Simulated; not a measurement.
Take Ga2O3 in the corundum structure (space group R-3c, No. 167) as the base.

Space group R-3c, hexagonal axes (No. 167); a = b = 4.9845 Å, c = 13.4410 Å, α = β = 90.00°, γ = 120.00°

| atom | site | symmetry | x | y | z |
|---|---|---|---|---|---|
| Ga | 12c | 3. | 0.0000 | 0.0000 | 0.1446 |
| O | 18e | .2 | 0.3036 | 0.3036 | 0.2500 |
(The calculation used a cell of 10 atoms; values per cell refer to that cell.)

Calculations: r2SCAN, no spin-orbit coupling, earlier PAW set.

One change was made to it. Results:

```csv
quantity,base,after
band gap,3.57 eV,zero
density,6.46 g/cm³,4.54 g/cm³
shortest interatomic distance,3.638 bohr,3.756 bohr
```

Question: What was done to the base?
A) O → F
B) Ga → Ag
C) O → C

Answer: A, O → F. For comparison, the density in the other runs: O → C gives 5.21 g/cm³; Ga → Ag gives 7.07 g/cm³.

Whether these cells are dynamically stable was not tested. As relaxed here, Ga2F3, Ga2C3 and Ag2O3 are hypothetical phases, not in the database extracts checked. No Hubbard U is applied, and correlation can decide whether such a compound is a metal. The final runs are not spin-polarised. An odd electron count without spin: Ga2F3. Ga2F3 (to R-3m) and Ga2C3 changed shape or symmetry markedly on relaxing and may have left the parent's structure type. The zero or small gap of Ag2O3 can change with the level of theory.
